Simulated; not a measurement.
Take SnSe2 in the CdI2 type structure (space group P-3m1, No. 164; a = 3.840 Å, c = 6.006 Å; layered, stacked along the Cartesian z axis) as the base. Axes: x lies along a and z along c of the hexagonal cell.

(Cell as relaxed with PBE-D3(BJ).)

Levels (PAW): PBE-D3(BJ) (420 eV, no spin-orbit coupling); r2SCAN+rVV10 (500 eV, spin-orbit coupling left out).

Each level relaxes its own structure.

```
base                 PBE-D3(BJ)  r2SCAN+rVV10
-------------------  ----------  ------------
volume per atom        25.57 Å³      26.33 Å³
lattice parameter a     3.840 Å       3.826 Å
band gap                0.36 eV       0.94 eV
```

Perturbation: tensile biaxial strain of 0.13 % in the plane normal to [001], as in epitaxy on a mismatched substrate; the out-of-plane cell vector and the atoms relax.

```tsv
quantity	PBE-D3(BJ)	r2SCAN+rVV10
out-of-plane strain	-0.13 %	-0.08 %
shift of the gap caused by the change	-0.01 eV	-0.01 eV
shortest interatomic distance	2.732 Å	2.715 Å
```

PBE-D3(BJ)'s out-of-plane strain lies 0.05 % below r2SCAN+rVV10's; PBE-D3(BJ)'s shortest interatomic distance lies 0.017 Å above r2SCAN+rVV10's (0.6 %); the two agree on the shift of the gap caused by the change. Neither level is exact; r2SCAN+rVV10 is the comparison here, not a measurement.

No phonon test of stability was made.
